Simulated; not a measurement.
**Yb, response to strain**

The reference is Yb in the fcc (Cu type) structure (space group Fm-3m, No. 225; a = 5.069 Å). Axes: x, y, z lie along the cube axes.

Strains are applied to the cell and any free atomic positions relax; under biaxial strain the out-of-plane vector relaxes too.

All numbers come from PBEsol, PAW, 420 eV (no spin-orbit coupling).

Candidates:
(a) biaxial strain +1.48 %, plane normal [111], relaxed out of plane
(b) biaxial strain −4.66 %, plane normal [110], relaxed out of plane
(c) uniaxial strain ε_yy = −0.80 %
(d) uniaxial strain ε_xx = +3.86 %

Notes on the quantities. energy relative to the base: free energy F.

Problem. Order them by energy relative to the base, highest first.

Solution. (b) biaxial strain −4.66 %, plane normal [110], relaxed out of plane (+23 meV/atom), (d) uniaxial strain ε_xx = +3.86 % (+3.8 meV/atom), (a) biaxial strain +1.48 %, plane normal [111], relaxed out of plane (+2.5 meV/atom), (c) uniaxial strain ε_yy = −0.80 % (+0.1 meV/atom)

The state of the 4f shell was not checked for lower solutions. Stability against distortions was not tested. Seeded moments were not kept for the base. The final runs are not spin-polarised.
